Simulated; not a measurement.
End structure of NH3 on the 1x1 (110) surface of rutile TiO2 (cut with top plane O), one in a 2x1 cell, started at the site 'over O at depth 1.2 Å':

Host crystal: rutile TiO2, with a band gap (PBE, scalar-relativistic without spin-orbit coupling).

```
CELL_PARAMETERS angstrom
      5.92763     0.00000     0.00000
      0.00000     6.56689     0.00000
      0.00000     0.00000    31.50000
ATOMIC_POSITIONS crystal
  O  0.00000 0.00000 0.29869
  O  0.50000 0.00000 0.29869
  O  0.25000 0.68846 0.33664
  O  0.75000 0.68846 0.33664
  O  0.25000 0.31154 0.33664
  O  0.75000 0.31154 0.33664
  Ti 0.00000 0.50000 0.34831
  Ti 0.50000 0.50000 0.34831
  Ti 0.25000 0.00000 0.33246
  Ti 0.75000 0.00000 0.33246
  O  0.00000 0.00000 0.38055
  O  0.50000 0.00000 0.38055
  O  0.00000 0.50000 0.40535
  O  0.50000 0.50000 0.40535
  O  0.25000 0.19592 0.44574
  O  0.75000 0.19592 0.44574
  O  0.25000 0.80408 0.44574
  O  0.75000 0.80408 0.44574
  Ti 0.00000 0.00000 0.43812
  Ti 0.50000 0.00000 0.43812
  Ti 0.25000 0.50000 0.45163
  Ti 0.75000 0.50000 0.45163
  O  0.00000 0.50000 0.48751
  O  0.50000 0.50000 0.48751
  O  0.00001 0.00077 0.51204
  O  0.49989 0.00099 0.51246
  O  0.24982 0.69559 0.55370
  O  0.75040 0.69568 0.55370
  O  0.25011 0.30551 0.55402
  O  0.75011 0.30543 0.55402
  Ti 0.00010 0.50097 0.56118
  Ti 0.50018 0.50105 0.56083
  Ti 0.24673 0.00080 0.54853
  Ti 0.75119 0.00079 0.54830
  O  0.00110 0.99991 0.59503
  O  0.50072 0.99868 0.59343
  O  0.00009 0.50294 0.61917
  O  0.50025 0.50318 0.61891
  O  0.25672 0.19193 0.66146
  O  0.74520 0.19207 0.66144
  O  0.25480 0.81084 0.66283
  O  0.74716 0.81072 0.66282
  Ti 0.00072 0.00242 0.65445
  Ti 0.50093 0.00132 0.64988
  Ti 0.25276 0.50258 0.66608
  Ti 0.75074 0.50264 0.66604
  O  0.00106 0.49583 0.70095
  O  0.50110 0.50011 0.70082
  N  0.00186 0.02610 0.72795
  H  0.14196 0.96158 0.74117
  H  0.99963 0.17852 0.73505
  H  0.86423 0.95796 0.74130
```

Slab: 52 atoms, 12.7 Å thick at the start under the adsorbate; k 4x3x1, smearing 0.01 eV, dipole-corrected; 24 atoms held, the rest relaxed; no symmetry held; no spin, no spin-orbit, no U, no dispersion correction. At the end it is bonded to Ti. In PBE it is, or lies within 0.03 eV of, the lowest of the starts that converged.

A negative adsorption energy means that the adsorbate is more stable on the surface than in its reference.

Give the adsorption energy against NH3(g) at the level PBE.

-0.79 eV

Estimate the change of the step from the bottom to the top vacuum level, against the clean slab that PBE returns for this input.

-1.82 eV
